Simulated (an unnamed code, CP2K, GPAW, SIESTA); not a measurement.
## Code comparison for AuBr (I4_1/amd, 8 atoms in the cell)

Band-structure calculation.

```
CELL_PARAMETERS angstrom
     -3.58466     3.58466     4.58394
      3.58466    -3.58466     4.58394
      3.58466     3.58466    -4.58394
ATOMIC_POSITIONS crystal
  Au 0.87500 0.62500 0.75000
  Au 0.37500 0.12500 0.25000
  Au 0.87500 0.12500 0.25000
  Au 0.87500 0.12500 0.75000
  Br 0.44733 0.94733 0.50000
  Br 0.69733 0.69733 0.00000
  Br 0.30267 0.30267 0.00000
  Br 0.05267 0.55267 0.50000
```

Shared settings, as the unnamed code writes them: kpoints.mp_grid.grid = 3 3 3; scf.occupations.method = fixed. Potentials and cutoffs stand in the table.

| code | model | gap along the path (eV) | smallest direct gap (eV) | cutoff |
|---|---|---|---|---|
| GPAW | PBEsol, GPAW PAW datasets PBEsol (made by gpaw-setup) | 1.93 | 1.93 | 600 eV |
| SIESTA | GGA PBEsol, numerical atomic orbitals TZP, PseudoDojo PBEsol standard norm-conserving potentials (rewritten from UPF to PSML) | 1.95 | 1.95 | grid 400 Ry |
| unnamed code | PBEsol, PAW files made with PBE | 1.93 | 1.93 | default |
| CP2K | PBEsol, GPW, DZVP-MOLOPT-SR-GTH basis, GTH-PBE potentials (GTH_POTENTIALS) | 1.80 | 1.80 | grid 500 Ry |

On the unnamed code's run: spin-orbit coupling is off.

The spread over the programs that give each value: gap along the path within 0.15 eV; smallest direct gap within 0.15 eV.

SIESTA and CP2K use small atom-centred bases, whose incompleteness enters pressures, forces and empty levels differently from a plane-wave cutoff.

The starting cell comes from a database of computed structures (which also holds hypothetical and non-ambient phases and stackings), without a prior relaxation at this level.

Left out of this page: Quantum ESPRESSO and FLEUR (not drawn, or without a comparable value).

Keys are those of the unnamed code.
